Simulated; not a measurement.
DFT, PBE, plane waves, the program's default PAW files, spin-polarised: bcc Fe, 1 atom, spin-polarised from a ferromagnetic start (3 μB on Fe). Basis and mesh were picked for this test and aren't claimed converged.

| Quantity | Result |
|---|---|
| cell | 2.48, 2.48, 2.48 Å; 109.5, 109.5, 109.5° |
| task | single point |
| k mesh | 20×20×20 |
| hamiltonian.xc | pbe |
| kind of files | paw |
| scf.occupations.method | fermi_dirac |
| scf.occupations.width | 0.1 eV |
| output.forces | true |
| magnetization.spin_polarized | true |
| memory maximum (--max-ram) | 200GiB |
| accuracy | medium (default) |
| basis.precision | auto (default) |
| basis.xc_grid | 2 (default) |
| scf.eigensolver.kind | auto (default) |
| scf.convergence.dr2_threshold | 1e-07 (default) |
| scf.lower_state_search | light (default) |
| k-points after symmetry (for each spin) | 256 |
| bands at the start | 14 |
| electrons | 16 |
| plane waves at Γ | 225 |
| cutoff (eV) | 420 |
| FFT grid | 18×18×18 |
| symmetry operations | 48 |

It runs on a single node (Arm Neoverse V2, 96 cores on 1 socket, no SMT, 1 L3 cache group).

Wall times, medians of two to five repeats, each run alone on the node (launch to exit). Processes are pinned to neighbouring cores unless said otherwise. Build: release build for Arm (Neoverse V2), one process with threads. Other compilers and libraries give other times. Scratch files lie in a memory file system.

All on 8 threads. Base settings, kept where nothing else is said: scf.mixing.algorithm = auto (default), scf.mixing.preconditioner = auto (default), scf.algorithm = auto (default) (scf.mixing.beta, scf.mixing.ndim, scf.mixing.beta_mag not set). The candidates, on 8 cores each, agree within 1.0 meV/atom in energy, 0.020 μB/atom in magnetization, 0.020 μB/atom in absolute magnetization:
A. scf.algorithm = direct_min
B. scf.mixing.algorithm = broyden, scf.mixing.beta = 0.7
C. scf.mixing.algorithm = broyden, scf.mixing.beta = 0.1
D. scf.mixing.algorithm = anderson, scf.mixing.ndim = 4
E. scf.mixing.algorithm = broyden, scf.mixing.beta_mag = 2
F. the base settings
G. scf.mixing.algorithm = broyden, scf.mixing.preconditioner = kerker

**Question.** Pick the fastest of these ways to run it.

**Answer.** F (the base settings), 1.1 s. At the other end A takes 3.1× as long.

| candidate | wall time | repeats | SCF iterations |
|---|---|---|---|
| F | 1.1 s | 3 runs within 5 % | 9 |
| B | 1.2 s | 3 runs within 8 % | 10 |
| D | 1.3 s | 3 runs within 1 % | 13 |
| G | 1.4 s | 3 runs within 7 % | 14 |
| E | 1.4 s | 3 runs within 3 % | 15 |
| C | 1.6 s | 3 runs within 1 % | 19 |
| A | 3.2 s | 3 runs within 1 % | 7 |

From the slowest to the fastest: The largest move is in band solves (diag): 1.6 s to 0.46 s. As resolved by the program: band solver davidson against band_cg. In the fastest run the program took: scf.mixing.algorithm MSR1, scf.mixing.preconditioner none, scf.eigensolver.kind band_cg, --slots 8, --kpoint-pools 1.

Keys are those of the program.
